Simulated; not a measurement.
rock salt SnTe, (001) cell, on its own PBE lattice.

```xyz
4
Lattice="4.5326 0.0000 0.0000 0.0000 4.5326 0.0000 0.0000 0.0000 6.4100" Properties=species:S:1:pos:R:3 pbc="T T T"
Sn     0.0000     0.0000     0.0000
Te     2.2663     2.2663     0.0000
Sn     2.2663     2.2663     3.2050
Te     0.0000     0.0000     3.2050
```

Methods: PBE (plane waves to 420 eV, PAW); r2SCAN (plane waves to 500 eV, PAW); PBE with spin-orbit coupling (plane waves to 420 eV, PAW); HSE06 (plane waves to 420 eV, PAW); HSE06 with spin-orbit coupling (plane waves to 420 eV, PAW). Geometries and values that name no level are of the first. Values not marked SOC have no spin–orbit coupling. Its k-point mesh 7×7×5, Fermi–Dirac width 0.01 eV. HSE06 ran on meshes of its own (5×5×3, 4×4×3); its edges and gaps are taken over the mesh and over extra points off it, mostly where PBE has its edges.

All levels ran on one geometry.

| level | mesh | gap (eV) | valence edge over the mean potential (eV) | conduction edge (eV) |
|---|---|---|---|---|
| PBE | 7×7×5 | 0.05 | – | – |
| r2SCAN | 7×7×5 | 0.19 | 1.21 | 1.40 |
| HSE06 | 5×5×3 | [?] | [?] | [?] |
| PBE+SOC | 7×7×5 | 0.11 | 1.13 | 1.23 |
| HSE06+SOC | 4×4×3 | [?] | – | – |

Question: Fill in the missing entries.

Answer: 
- HSE06, gap (eV): 0.29
- HSE06, valence edge over the mean potential (eV): 1.08
- HSE06, conduction edge (eV): 1.37
- HSE06+SOC, gap (eV): 0.09
